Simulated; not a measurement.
# BaAg2GeS4 (space group I-42m, No. 121)

```cif
data_Ag2BaGeS4
_chemical_formula_sum 'Ge1 Ag2 S4 Ba1'
_space_group_name_H-M_alt 'P 1'
_space_group_IT_number 1
_cell_length_a 6.36953
_cell_length_b 6.36953
_cell_length_c 6.36953
_cell_angle_alpha 114.986
_cell_angle_beta 114.986
_cell_angle_gamma 98.928
loop_
_space_group_symop_operation_xyz
  'x, y, z'
loop_
_atom_site_label
_atom_site_type_symbol
_atom_site_fract_x
_atom_site_fract_y
_atom_site_fract_z
_atom_site_occupancy
Ge1 Ge 0.50000 0.50000 0.00000 1
Ag1 Ag 0.75000 0.25000 0.50000 1
Ag2 Ag 0.25000 0.75000 0.50000 1
S1 S 0.53362 0.53362 0.37930 1
S2 S 0.46638 0.84569 0.00000 1
S3 S 0.15431 0.15431 0.62070 1
S4 S 0.84569 0.46638 0.00000 1
Ba1 Ba 0.00000 0.00000 0.00000 1
```

Computed with an electronic-structure code, PBE, PAW, cutoff 420 eV, spin-orbit coupling left out. k-mesh 7×7×7 (Γ-centred); smearing 0.05 eV (Fermi–Dirac).

| Property | Result |
|---|---|
| Volume per atom | 24.25 Å³ |
| Density | 4.74 g/cm³ |
| Band gap | 0.55 eV, indirect, M → Γ |
| Electron mass | 0.27 mₑ along c, 0.18 mₑ across |
| Hole mass | 0.84 mₑ along k, 0.49 mₑ across |
| Total energy | -3630.021 eV/atom (σ→0; compares only within this code and set-up) |

Effective masses come from finite differences of ±0.01 Å⁻¹. Along k means along the line from Γ to the band edge. No phonon test of stability was made.
